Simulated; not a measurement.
Band offsets of ZnO less GaN at a (10-10) junction, both in the wurtzite type on the lattice of GaN strained by -2 %, plain interfaces, from a 4/4 superlattice relaxed at PBE. Every level ran on that geometry; hybrids on coarser meshes.

Methods: PBE (plane waves to 420 eV, PAW); r2SCAN (plane waves to 500 eV, PAW); HSE06 (plane waves to 420 eV, PAW); HSE06 with spin-orbit coupling (plane waves to 420 eV, PAW). Geometries and values that name no level are of the first. Values not marked SOC have no spin–orbit coupling; PBE gaps are too small against experiment. Its k-point mesh 8×5×1, Fermi–Dirac width 0.01 eV. HSE06 ran on meshes of its own (6×4×4, 5×3×1, 5×3×3); its edges and gaps are taken over the mesh and over extra points off it, mostly where PBE has its edges.

```tsv
level	valence offset (eV)	conduction offset (eV)	alignment
PBE	-0.41	-1.53	type II
r2SCAN	-0.50	-1.60	type II
HSE06 edges, PBE line-up	(withheld)	(withheld)	(withheld)
HSE06	(withheld)	(withheld)	–
HSE06+SOC	(withheld)	(withheld)	(withheld)
```

Problem. What belongs in the gaps?

Solution. 
- HSE06 edges, PBE line-up, valence offset (eV): -0.85
- HSE06 edges, PBE line-up, conduction offset (eV): -1.53
- HSE06 edges, PBE line-up, alignment: type II
- HSE06, valence offset (eV): -0.91
- HSE06, conduction offset (eV): -1.59
- HSE06+SOC, valence offset (eV): -0.91
- HSE06+SOC, conduction offset (eV): -1.59
- HSE06+SOC, alignment: type II

Against the last row, PBE's valence offset differs by +0.50 eV and its conduction offset by +0.06 eV (PBE less that row).
